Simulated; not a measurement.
We consider A-type hexagonal Ce2O3, described by PBEsol (plane waves, PAW).

Run with plane-wave cutoff 520 eV, 12×12×6 k mesh (along the axes of the cell as run), Fermi–Dirac smearing 0.01 eV, spin-polarised start, scalar-relativistic PAW data made under PBE.

A third-order Birch–Murnaghan fit to the energies gives V0 = 14.777 Å³/atom, B0 = 130 GPa, B′ = 4.0.

```json
[
 {"V (Å³/atom)": "14.184", "P (GPa)": "___"},
 {"V (Å³/atom)": "14.480", "P (GPa)": "2.74"},
 {"V (Å³/atom)": "14.775", "P (GPa)": "0.00"},
 {"V (Å³/atom)": "15.071", "P (GPa)": "___"},
 {"V (Å³/atom)": "15.366", "P (GPa)": "___"}
]
```

### Question
Estimate the withheld pressures from this fit; the answers are the runs' own values.

### Answer

- 14.184, P (GPa): 5.76
- 15.071, P (GPa): -2.46
- 15.366, P (GPa): -4.69

The formula P = (3/2) B0 (x^(7/3) − x^(5/3)) [1 + (3/4)(B′ − 4)(x^(2/3) − 1)] with x = V0/V meets the computed pressures within 0.02 GPa when these rounded values are put in.

Shape and atoms are relaxed at each volume.

Note: the run is ferromagnetic (2 μB per cell), an order that was assumed, not searched for or taken from measurement; the relaxation could not lower the start's symmetry, so the cell can be a saddle point above a distorted one; the 4f shell is treated without U or exact exchange, so its levels and filling can be wrong; this level leaves the solid without a gap, although one is measured.

Spin–orbit coupling is not included.

Static lattice: no zero-point or thermal effects.

Cost on a shared machine: roughly 40 core-minutes.

The program is a code for electronic structure.
